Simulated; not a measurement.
This concerns the formation energy of Ca3SnO (anti-perovskite, Pm-3m) from the elements. Reaction: Sn (white tin) + 3 Ca (fcc) + 1/2 O2 (gas) → Ca3SnO (anti-perovskite). Negative: the products are lower in energy. The value is per atom of the solid.

Ca3SnO (anti-perovskite, Pm-3m), 5 atoms in the cell; this is a cell from a database of computed structures that this text hasn't matched to a measured one, k-point mesh 10×10×10 on the run's own vectors.
```yaml
crystal:
  lattice:
    - [4.84363, 0.00000, 0.00000]
    - [0.00000, 4.84363, 0.00000]
    - [0.00000, 0.00000, 4.84363]
  atoms:
    - { symbol: Ca, position: [0.50000, 0.00000, 0.50000] }
    - { symbol: Ca, position: [0.00000, 0.50000, 0.50000] }
    - { symbol: Ca, position: [0.50000, 0.50000, 0.00000] }
    - { symbol: Sn, position: [0.00000, 0.00000, 0.00000] }
    - { symbol: O, position: [0.50000, 0.50000, 0.50000] }
```

Sn (white tin, I4₁/amd), 2 atoms in the cell, k-point mesh 22×22×22 on the run's own vectors. Conventional cell: a = 5.9457 Å, b = 5.9457 Å, c = 3.2170 Å, α = 90.00°, β = 90.00°, γ = 90.00°.

Ca (fcc, Fm-3m), 1 atom in the cell, k-point mesh 18×18×18 on the run's own vectors. Conventional cell: a = b = c = 5.5264 Å, α = β = γ = 90.00°.

An isolated O2 molecule (triplet) in a box of 11 × 11 × 13 Å.

All numbers come from an electronic-structure code, plane waves with PAW, the program's default PAW set, cutoff 420 eV. The structures are at rest with PBE. Neutral cells; Fermi-Dirac smearing of at most 0.10 eV in the solids, energies taken to zero width. A dispersion term (D3(BJ), or D4 for r2SCAN) was computed beside these levels and is taken off wherever the name lacks it. No zero-point or thermal terms. No structure search was made; lower ones may exist. Spin-orbit coupling is left out.

Task: Estimate the value that PBE returns for this input.

Result: -1.63 eV/atom, for Sn (white tin) + 3 Ca (fcc) + 1/2 O2 (gas) → Ca3SnO (anti-perovskite).
